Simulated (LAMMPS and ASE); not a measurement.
Interatomic potentials scored against PBE on 6 thermal frames of Ge melt or glass, 64 atoms, from CHGNet MD at 1310 K and 0 GPa (started from the melt; by its diffusion the run was liquid).

Reference: DFT, PBE, plane waves, the unnamed code's soft norm-conserving pseudopotentials, run with the unnamed code at one k-point, whose own sampling error enters the misses (most for metals); rms force 0.77 eV/Å, static pressure 0.5 GPa, which carries the basis error of a finite cutoff. Potentials ran in LAMMPS and ASE. The frames were drawn by CHGNet 0.3.0, which favours it. The MPtrj networks were trained on PBE and PBE+U, and their training set holds relaxations of crystals, many of these compositions among them. Potentials trained on another functional, or fitted to measurement, also carry the gap between that and the reference.

- CHGNet r2SCAN: CHGNet transfer-learned on r2SCAN data
- SevenNet-0: SevenNet-0, trained on MPtrj
- CHGNet 0.3.0: CHGNet 0.3.0, trained on MPtrj (PBE and PBE+U)
- SiCGe.tersoff-Si(D)-Ge: classical MD, LAMMPS pair style tersoff, file SiCGe.tersoff (SiCGe.tersoff-Si(D)-Ge)
- SNAP Ge_Zuo_JPCA2020.snap: classical MD, LAMMPS pair style snap, file Ge_Zuo_JPCA2020.snap
- fitted Lennard-Jones: Lennard-Jones 12-6 pair potential, with sigma and epsilon fitted to these very forces
- Ge.tersoff: classical MD, LAMMPS pair style tersoff, file Ge.tersoff
- SevenNet-l3i5: SevenNet-l3i5, trained on MPtrj
- SNAP Ge_Zuo_JPCA2020.quadratic.snap: classical MD, LAMMPS pair style snap, file Ge_Zuo_JPCA2020.quadratic.snap

Question: Which of these can stand in for the reference forces here, and which do worse than predicting no force at all?

Answer: Best of all: SevenNet-l3i5, 24 % of the rms force. Best of those that run as cheap classical or fitted potentials: fitted Lennard-Jones, 35 %. Within 20 %: none. Worse than zero force: SiCGe.tersoff-Si(D)-Ge, Ge.tersoff. All, as per cent of the rms force: SevenNet-l3i5 24, SevenNet-0 25, fitted Lennard-Jones 35, SNAP Ge_Zuo_JPCA2020.quadratic.snap 38, CHGNet 0.3.0 43, SNAP Ge_Zuo_JPCA2020.snap 51, CHGNet r2SCAN 79, SiCGe.tersoff-Si(D)-Ge 267, Ge.tersoff 331.

Caution: the potential Ge.tersoff is fitted to germanene, a single layer, and not to bulk or liquid Ge.
